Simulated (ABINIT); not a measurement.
**Worked example: self-consistent single point of Rb2SbAuBr6 (Fm-3m, 10 atoms in the cell) in ABINIT**

Method of the run: PBEsol, norm-conserving pseudopotentials (PseudoDojo nc-sr-04 PBEsol standard) (plane waves; ABINIT 10.0.3).

The input file:

```
# Rb2SbAuBr6, PseudoDojo nc-sr-04 PBEsol standard
pp_dirpath "./"
pseudos "Rb.upf, Sb.upf, Au.upf, Br.upf"
acell 7.9319194063 7.9319194063 7.9319194063 Angstrom
rprim
        -0.0000000000    0.7071067812    0.7071067812
         0.7071067812    0.0000000000    0.7071067812
         0.7071067812    0.7071067812    0.0000000000
natom 10
ntypat 4
znucl 37 51 79 35
typat 1 1 2 3 4 4 4 4 4 4
xred
         0.7500000000    0.7500000000    0.7500000000
         0.2500000000    0.2500000000    0.2500000000
         0.0000000000    0.0000000000    0.0000000000
         0.5000000000    0.5000000000    0.5000000000
         0.7496000000    0.2504000000    0.2504000000
         0.2504000000    0.7496000000    0.7496000000
         0.2504000000    0.7496000000    0.2504000000
         0.7496000000    0.2504000000    0.7496000000
         0.2504000000    0.2504000000    0.7496000000
         0.7496000000    0.7496000000    0.2504000000
ecut 1088 eV
occopt 3
tsmear 0.00367493
nband 59
kptopt 1
ngkpt 3 3 3
nshiftk 1
shiftk 0.5 0.5 0.5
chksymbreak 0
nstep 60
tolvrs 1.0e-12
prtwf 0
prtden 0
enunit 1
```

Output (repeated stretches shortened):

```
 Symmetries : space group Fm -3 m (#225); Bravais cF (face-center cubic)

 -outvars: echo values of preprocessed input variables --------
            acell      1.4989155386E+01  1.4989155386E+01  1.4989155386E+01 Bohr
      chksymbreak           0
             ecut      3.99832660E+01 Hartree
           enunit           1
              ixc     -116133
         kptrlatt        3    0    0      0    3    0      0    0    3
          kptrlen      4.49674662E+01
            natom          10
            nband          59
            ngfft          90      90      90
             nkpt           6
            nstep          60
             nsym          48
           ntypat           4
           occopt           3
            rprim     -0.0000000000E+00  7.0710678120E-01  7.0710678120E-01
                       7.0710678120E-01  0.0000000000E+00  7.0710678120E-01
                       7.0710678120E-01  7.0710678120E-01  0.0000000000E+00
           shiftk      5.00000000E-01  5.00000000E-01  5.00000000E-01
          spgroup         225
           tolvrs      1.00000000E-12
           tsmear      3.67493000E-03 Hartree
            typat      1  1  2  3  4  4  4  4  4  4
             xred      7.5000000000E-01  7.5000000000E-01  7.5000000000E-01
                       2.5000000000E-01  2.5000000000E-01  2.5000000000E-01
                       0.0000000000E+00  0.0000000000E+00  0.0000000000E+00
                       5.0000000000E-01  5.0000000000E-01  5.0000000000E-01
                       7.4960000000E-01  2.5040000000E-01  2.5040000000E-01
                       2.5040000000E-01  7.4960000000E-01  7.4960000000E-01
                       2.5040000000E-01  7.4960000000E-01  2.5040000000E-01
                       7.4960000000E-01  2.5040000000E-01  7.4960000000E-01
                       2.5040000000E-01  2.5040000000E-01  7.4960000000E-01
                       7.4960000000E-01  7.4960000000E-01  2.5040000000E-01
            znucl       37.00000   51.00000   79.00000   35.00000

== DATASET  1 ==================================================================

 Real(R)+Recip(G) space primitive vectors, cartesian coordinates (Bohr,Bohr^-1):
 R(1)=  0.0000000 10.5989334 10.5989334  G(1)= -0.0471746  0.0471746  0.0471746
 R(2)= 10.5989334  0.0000000 10.5989334  G(2)=  0.0471746 -0.0471746  0.0471746
 R(3)= 10.5989334 10.5989334  0.0000000  G(3)=  0.0471746  0.0471746 -0.0471746
 Unit cell volume ucvol=  2.3813130E+03 bohr^3
 Angles (23,13,12)=  6.00000000E+01  6.00000000E+01  6.00000000E+01 degrees

 getcut: wavevector=  0.0000  0.0000  0.0000  ngfft=  90  90  90
         ecut(hartree)=     39.983   => boxcut(ratio)=   2.10967

12 -116133 2 -1 2280                          pspcod,pspxc,lmax,lloc,mmax
     nproj     2     2     2     0

12 -116133 3 -1 1426                          pspcod,pspxc,lmax,lloc,mmax
     nproj     2     2     2     2

12 -116133 3 -1 1340                          pspcod,pspxc,lmax,lloc,mmax
     nproj     2     2     2     1

12 -116133 2 -1 1098                          pspcod,pspxc,lmax,lloc,mmax
     nproj     2     2     2     0

   2.08657525E+04                                ecore*ucvol(ha*bohr**3)

_setup2: Arith. and geom. avg. npw (full set) are   28746.741   28746.733

--- !BeginCycle
solver: {iscf: 7, nstep: 60, nline: 4, wfoptalg: 0, }
tolerances: {tolvrs: 1.00E-12, }
...

     iter   Etot(hartree)      deltaE(h)  residm     vres2
 ETOT  1  -383.49074478682    -3.835E+02 6.889E-01 1.792E+04
 ETOT  2  -385.54589844267    -2.055E+00 1.180E-02 2.444E+04
 ETOT  3  -386.68753906657    -1.142E+00 1.761E-02 4.788E+03
 ETOT  4  -386.84857118978    -1.610E-01 5.689E-03 1.264E+03
 ETOT  5  -386.90646286390    -5.789E-02 1.804E-03 2.472E+01
 ETOT  6  -386.90678567730    -3.228E-04 1.136E-03 1.175E+01
   [... 6 lines left out ...]
 ETOT 13  -386.90731922997    -2.888E-11 2.142E-04 1.500E-08
 ETOT 14  -386.90731922991     6.224E-11 1.699E-04 9.407E-10
 ETOT 15  -386.90731922997    -6.031E-11 2.185E-04 9.188E-11
 ETOT 16  -386.90731922998    -1.387E-11 1.776E-04 7.573E-12
 ETOT 17  -386.90731922994     4.928E-11 2.144E-04 3.504E-13

 At SCF step   17       vres2   =  3.50E-13 < tolvrs=  1.00E-12 =>converged.

 Cartesian components of stress tensor (hartree/bohr^3)
  sigma(1 1)=  4.70904355E-05  sigma(3 2)=  0.00000000E+00
  sigma(2 2)=  4.70904355E-05  sigma(3 1)=  0.00000000E+00
  sigma(3 3)=  4.70904355E-05  sigma(2 1)=  0.00000000E+00

 ----iterations are completed or convergence reached----

 reduced coordinates (array xred) for   10 atoms
       0.750000000000      0.750000000000      0.750000000000
       0.250000000000      0.250000000000      0.250000000000
       0.000000000000      0.000000000000      0.000000000000
       0.500000000000      0.500000000000      0.500000000000
       0.749600000000      0.250400000000      0.250400000000
       0.250400000000      0.749600000000      0.749600000000
       0.250400000000      0.749600000000      0.250400000000
       0.749600000000      0.250400000000      0.749600000000
       0.250400000000      0.250400000000      0.749600000000
       0.749600000000      0.749600000000      0.250400000000
 cartesian forces (eV/Angstrom) at end:
    1      0.00000000000000    -0.00000000000000    -0.00000000000000
    2      0.00000000000000    -0.00000000000000    -0.00000000000000
    3      0.00000000000000    -0.00000000000000    -0.00000000000000
    4      0.00000000000000    -0.00000000000000    -0.00000000000000
    5      0.10945431815701    -0.00000000000000    -0.00000000000000
    6     -0.10945431815701    -0.00000000000000     0.00000000000000
    7      0.00000000000000     0.10945431815701    -0.00000000000000
    8      0.00000000000000    -0.10945431815701    -0.00000000000000
    9      0.00000000000000    -0.00000000000000     0.10945431815701
   10     -0.00000000000000     0.00000000000000    -0.10945431815701
 frms,max,avg= 4.8949459E-02 1.0945432E-01   0.000E+00  0.000E+00  0.000E+00 e/A
 length scales= 14.989155386028 14.989155386028 14.989155386028 bohr
              =  7.931919406300  7.931919406300  7.931919406300 angstroms
 Fermi (or HOMO) energy (eV) =   1.78018   Average Vxc (eV)=  -8.27711
 Eigenvalues (   eV  ) for nkpt=   6  k points:
 kpt#   1, nband= 59, wtk=  0.07407, kpt=  0.1667  0.1667  0.1667 (reduced coord)
-102.76435  -54.10864  -54.10864  -54.10864  -27.93166  -27.93166  -27.92535  -27.92535
 -27.92535  -25.02069  -25.01990  -13.48924  -13.01924  -12.97582  -12.97582  -12.82343
 -12.82343   -9.10359   -9.10359   -9.09992   -9.08885   -9.08885   -9.08586   -7.83642
  -3.47360   -3.25235   -3.25235   -2.42236   -2.42236   -2.11758   -2.09317   -2.09317
  -1.74827   -0.80392   -0.80392   -0.72197   -0.51101   -0.44933   -0.44933   -0.36904
  -0.36904   -0.30059   -0.04409   -0.04409    0.02123    0.71773    0.71773    2.83185
   3.68200    3.68200    4.60925    5.47441    5.88097    6.35348    6.35348    7.03675
   7.11971    7.11986    7.41496
 prteigrs : prtvol=0 or 1, do not print more k-points.

--- !EnergyTerms
comment             : Components of total free energy in Hartree
kinetic             :  1.36652754860683E+02
hartree             :  1.16729874693071E+02
xc                  : -9.23994876246721E+01
Ewald energy        : -2.05566628042608E+02
psp_core            :  8.76228883469974E+00
local_psp           : -3.16665090441046E+02
non_local_psp       : -3.44200257397903E+01
internal            : -3.86906313459663E+02
'-kT*entropy'       : -1.00577027251381E-03
total_energy        : -3.86907319229936E+02
total_energy_eV     : -1.05282835818093E+04
band_energy         : -4.57441461874509E+01
...

-Cartesian components of stress tensor (GPa)         [Pressure= -1.3854E+00 GPa]
- sigma(1 1)=  1.38544821E+00  sigma(3 2)=  0.00000000E+00
- sigma(2 2)=  1.38544821E+00  sigma(3 1)=  0.00000000E+00
- sigma(3 3)=  1.38544821E+00  sigma(2 1)=  0.00000000E+00

 Calculation completed.
```

The run converged in 17 iterations.

The starting cell comes from a database of computed structures (which also holds hypothetical and non-ambient phases and stackings), without a prior relaxation at this level. Its lattice was rescaled by a random factor within 2.5 % of one. The run gives no clean gap (levels at the Fermi energy touch, overlap or are partly filled at this smearing), which alone does not show that the compound is a metal.

Cost on one core of a shared machine: roughly 30 min.
